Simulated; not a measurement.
What pressure 75 GPa does to BiOF

Base system: BiOF (space group P4/nmm, No. 129; a = 3.737 Å, c = 6.163 Å).

Modification: a hydrostatic pressure of 75 GPa.

Method: PBEsol (PAW, no spin-orbit coupling). Γ-centred 9×9×6 mesh, Fermi–Dirac width 0.05 eV.

Volume per atom: 10.25 Å³ (base 14.34 Å³)
Density: 13.17 g/cm³ (base 9.42 g/cm³)
Lattice parameter a: 3.361 Å (base 3.737 Å)
c/a ratio: 1.619 (base 1.649)
Shortest interatomic distance: 2.115 Å (base 2.273 Å)
Enthalpy H = E + PV relative to the base's energy: +5.50 eV/atom
Band gap: 3.64 eV (an upper bound: an edge found on the path is not a true extremum; the changed cell) (base 3.17 eV)

Final structure:

```
CELL_PARAMETERS angstrom
      3.36139     0.00000     0.00000
      0.00000     3.36139     0.00000
      0.00000     0.00000     5.44354
ATOMIC_POSITIONS crystal
  Bi 0.00000 0.50000 0.76413
  Bi 0.50000 0.00000 0.23587
  O  0.00000 0.00000 0.00000
  O  0.50000 0.50000 0.00000
  F  0.50000 0.00000 0.66822
  F  0.00000 0.50000 0.33178
```

With Bi present, leaving out spin-orbit coupling can change the band edges. Load acts through the strain it causes; cell and atoms are relaxed under it. Stability against distortions was not tested. Competing high-pressure phases were not computed.
